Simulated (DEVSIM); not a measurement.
**InP p-i-n diode**

Device: InP p-i-n diode, at 300 K.

| layer (left to right) | material | thickness (μm) | Nd (cm⁻³) | Na (cm⁻³) | τn (s) | τp (s) |
|---|---|---|---|---|---|---|
| 1 | InP | 0.150 | - | 2.9e17 | 4.7e-9 | 4.7e-9 |
| 2 | InP | 1.90 | 5.7e13 | - | 4.7e-9 | 4.7e-9 |
| 3 | InP | 3.90 | 2e17 | - | 4.7e-9 | 4.7e-9 |

Left contact: ohmic. Right contact: ohmic. Voltage is applied to the left contact. Recombination: SRH at mid-gap, radiative, Auger. Mobility is constant in doping.

This is a model device: material constants are rounded textbook-type values typed into the input, and sizes, dopings and lifetimes were drawn at random. Values at 300 K.

```csv
parameter,InP
gap (eV),1.344
affinity (eV),4.38
permittivity,12.5
Nc (cm⁻³),5.7e17
Nv (cm⁻³),1.1e19
μn (cm²/Vs),5200
μp (cm²/Vs),170
B (cm³/s),1.2e-10
Cn (cm⁶/s),9e-31
Cp (cm⁶/s),9e-31
```

Simulated with DEVSIM: 1D drift-diffusion, Boltzmann statistics, complete ionisation; no tunnelling, impact ionisation, image-force lowering or self-heating.

The potential step across the device at zero bias is 1.223 V, the dark forward voltage at 1 A/cm² is 0.872 V and the dark forward voltage at 100 A/cm² is 1.019 V.

Dark forward current:

(V (V), J (A/cm²)): (0.05, 6.1e-9); (0.10, 2.2e-8); (0.15, 6.5e-8); (0.20, 1.9e-7); (0.30, 1.5e-6); (0.35, 4.3e-6); (0.40, 1.2e-5); (0.45, 3.6e-5); (0.50, 0.00011); (0.55, 0.00032); (0.65, 0.0031); (0.70, 0.010); (0.75, 0.037); (0.80, 0.14); (0.85, 0.54); (0.90, 2.2); (1.00, 53); (1.05, 270); (1.10, 1200); (1.15, 4000)

Dark reverse current:

```
V (V)   J (A/cm²)
------  ---------
-0.40     -1.2e-8
-1.00     -2.0e-8
-2.00     -2.7e-8
-3.00     -3.1e-8
-4.00     -3.3e-8
-6.00     -3.5e-8
-8.00     -3.7e-8
-10.00    -3.8e-8
-13.00    -3.9e-8
-16.00    -3.9e-8
-20.00    -4.0e-8
```
